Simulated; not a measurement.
Consider HfS$_{2}$ in the CdI2 type structure (space group P-3m1, No. 164; a = 3.606 Å, c = 5.768 Å; layered, stacked along the Cartesian z axis).

Level of theory: PBE-D3(BJ), PAW, cutoff 420 eV, no SOC.

Now apply this change: cell and atoms relaxed at a pressure of 7.5 GPa.

Task: What are the hole mass and the valence-band top at Γ under this pressure, and how does the hole mass compare with that at zero pressure?

Result: The hole mass amounts to 0.16 mₑ along c, 0.85 mₑ across (at Γ); the valence-band top at Γ (three highest levels, from the VBM) comes out as 0.00, -0.51, -0.51 eV. At zero pressure the band edge lies just off Γ, and the hole mass there is 0.23 mₑ along c and about 6 mₑ or more across, so pressure makes the holes lighter, above all across the layers' stacking axis.

With Hf present, leaving out spin-orbit coupling can change the band edges. The levels and masses belong to the bands next to the band gap. Load acts through the strain it causes; cell and atoms are relaxed under it. Masses are band curvatures over ±0.01 Å⁻¹ around the edge. No phonon test of stability was made. No other phases were tried under pressure.
